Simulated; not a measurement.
**InAs: strain along the normal**

InAs (zinc blende, F-43m, 28.195 Å³/atom at rest) under an equal strain ε in the (111) plane with the normal axis free, as in a coherent film. PBEsol in a plane-wave DFT program (PAW, default set), 420 eV, 9×9×9 Γ-centred mesh, Fermi-Dirac smearing 0.05 eV; ions are relaxed within the symmetry of each cell.

Here s stands for strain and y for normal strain.

| strain (%) | normal strain (%) |
|---|---|
| -2.50 | ? |
| -1.25 | 0.79 |
| -0.83 | 0.53 |
| -0.42 | 0.27 |
| 0.00 | 0.00 |
| 0.42 | -0.27 |
| 0.83 | -0.52 |
| 1.25 | -0.78 |

Taking a straight line for y over the 7 complete rows: Means: s 0, y 0.003. About the means, the sum of products is -3.0608 and the sum of squares of s is 4.8556; the slope is their ratio. Least squares gives y = 0.003 - 0.6304·s. Residuals (row less fit): -0.001, 0.004, 0.002, -0.003, -0.008, 0.000, 0.005; standard error 0.005 (degrees of freedom: 5). The slope, -0.63 ± 0.00, is the elastic response of the normal axis.

Task: Predict the withheld y at s = -2.50 from the fit, and compare with the calculation.

Result: y = 0.003 - 0.6304 × (-2.50) = 1.579%. The calculation gives 1.61%, 0.031% above the prediction (1.3 % of the range of y in the table). The row lies outside the fitted rows, so this is an extrapolation. The fitted rows scatter only by rounding.

One order more, fitted to all 13 runs of the series, follows each within 0.01, so the miss is the next term of a smooth law. This level leaves no gap over 0.05 eV at strain -2.50, -1.25, -0.83, -0.42, 0.00, 0.42, 0.83, 1.25, where the mesh may be coarse. Rows are the converged runs of the series near zero and its far end; series whose fitted rows scatter by over a few per cent of the range, as at a crossing or softening among them, aren't shown in this form. Most that stay on the fit to the last digits aren't either.
